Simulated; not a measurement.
The parent structure is MoTe₂ (space group P6_3/mmc, No. 194; a = 3.4966 Å, c = 13.6959 Å; layered, stacked along the Cartesian z axis).

Computed with an electronic-structure code, PBE-D3(BJ), PAW, cutoff 420 eV, no SOC.

Strains are applied to the cell and any free atomic positions relax.

One change was made to it. Results:

```csv
quantity,base,after
energy relative to the base (free energy F),0 meV/atom,+4.7 meV/atom
band gap,0.60 eV,0.65 eV
"pressure (mean of the normal stresses, compression positive)",0.00 GPa,-1.65 GPa
"valence-band top at Γ (three highest levels, from the VBM)","0.00, -0.18, -1.01 eV","0.00, -0.24, -1.06 eV"
```

Which of these changes matches the shifts?
(A) isotropic strain +0.60 %
(B) isotropic strain +1.20 %
(C) isotropic strain +1.80 %

B, isotropic strain +1.20 %. For comparison, the energy relative to the base in the other runs: isotropic strain +1.80 % gives +10 meV/atom; isotropic strain +0.60 % gives +1.2 meV/atom.

Spin-orbit coupling, missing from the scalar runs, can matter with Te. No phonon test of stability was made. The D3 term's C6 switches between coordination references near this geometry, which can add small steps to energies.
